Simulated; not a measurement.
An input for Zr-slab alone, frozen as in the stack:

Input:
```yaml
crystal:
  lattice:
    - [3.217135494, 0.0, 0.0]
    - [-1.608567747, 2.786121065, 0.0]
    - [0.0, 0.0, 31.83]
  atoms:
    - { symbol: Zr, position: [0.333333333, 0.666666667, 0.4663082] }
    - { symbol: Zr, position: [0.666666667, 0.333333333, 0.544222076] }
    - { symbol: Zr, position: [0.333333333, 0.666666667, 0.626186768] }
    - { symbol: Zr, position: [0.666666667, 0.333333333, 0.701949883] }
  symmetry: { detect: true }
basis:
  ecutwfc: 500
  ecutrho_ratio: 4
  xc_grid: 4
kpoints:
  mp_grid: { grid: [15, 15, 1] }
hamiltonian:
  xc: r2scan
  dispersion: none
  pseudopotentials: { kind: paw }
scf:
  n_extra_bands: 15
  occupations: { method: fermi_dirac, width: 0.05 }
  convergence: { dr2_threshold: 0.000000001 }
output:
  eigenvalues: true
efield:
  axis: 3
  dipole_correction: true
```

These are r2SCAN (plane waves to 500 eV, PAW) values and carry that method's errors. No spin–orbit coupling. Its k-point mesh 15×15×1, Fermi–Dirac width 0.05 eV. A dipole correction is on.

Problem. Write the closing report of this run, without the band table and long remarks, to eight decimals at most.

Solution. 
```
SCF converged after 16 iterations
an eigenvalue changed by more than its tolerance at an iteration that met the thresholds in force, so the SCF went on 2 times, its first undamped step at …
Free energy (F): -16778.091415 eV
Harris-Foulkes:  -16778.091415 eV  (|F-HF|=1.96e-10)
Internal energy: -16778.043353 eV  (E = F + TS)
E sigma→0 (E₀):  -16778.067384 eV
Entropy (-TS):   -0.048062 eV (-12.015 meV/atom)
Fermi energy:    1.784895 eV
Dipole field:    D = 0.000572 V/Å  (p = 0.000902 e·Å, saw-weighted, corrected)
Work function:   Φ+ = 4.2651 eV   Φ− = 4.2833 eV
Levels:          The Fermi level and band energies are counted from a zero that moves with the ramp; work functions are not
--- Per-component energies (eV) ---
  E_band       = -1012.081453
  E_kinetic    = 1325.514681
  E_local      = -61291.884415  (includes V_loc(G=0)·N_el)
  E_nonlocal   = 321.829141
  E_hartree    = 29873.193210
  E_xc         = -618.642630
  E_vxc        = -839.056949  (∫ρ·V_xc dr)
  E_paw        = -11884.557271  (= ΣΔE_a)
  E_vpaw       = -324.854040  (= ΣTr[D̂ρ^β])
  E_aug_tail   = 0.000039  (compensation charges beyond the density's cutoff)
  E_vtau       = 49.983009  (kinetic-family band-sum trace: ∫τ·v_τ [+ j·A + Jᵃ·Aᵃ] dr)
  E_efield     = 0.000000  (sawtooth field / dipole correction)
  E_vefield    = -0.000469  (∫n·V_field dr)
  E_ewald      = 25497.162858
  E_core_change = -0.658967  (= ΣΔE_core)
  E_smearing   = -0.048062  (= −TS)
  E_closure    = 0.000000  (closes the sum)
  Σ components = -16778.091415   (vs F -16778.091415, Δ=0.00e0)
```

Cost: roughly 50 core-seconds.
